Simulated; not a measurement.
# Response to strain in LaAlO3

Consider LaAlO3 in the cubic perovskite structure (space group Pm-3m, No. 221; a = 3.812 Å). Axes: x, y, z lie along the cube axes.

Strains are applied to the cell and any free atomic positions relax; under biaxial strain the out-of-plane vector relaxes too.

Computed with Kohn–Sham DFT with the PBE functional, run with PAW and 420 eV plane waves, without spin-orbit coupling, earlier PAW set.

Candidates:
(a) uniaxial strain ε_zz = +3.76 %
(b) isotropic strain +3.51 %
(c) biaxial strain +1.87 %, plane normal [110], relaxed out of plane

Notes on the quantities. energy relative to the base: free energy F.

**Question.** Order them by energy relative to the base, highest first.

**Answer.** (b) isotropic strain +3.51 % (+66 meV/atom), (a) uniaxial strain ε_zz = +3.76 % (+14 meV/atom), (c) biaxial strain +1.87 %, plane normal [110], relaxed out of plane (+9.8 meV/atom)

Stability against distortions was not tested. Many cubic perovskites are stable only at high temperature; tilts and polar distortions were not tested.
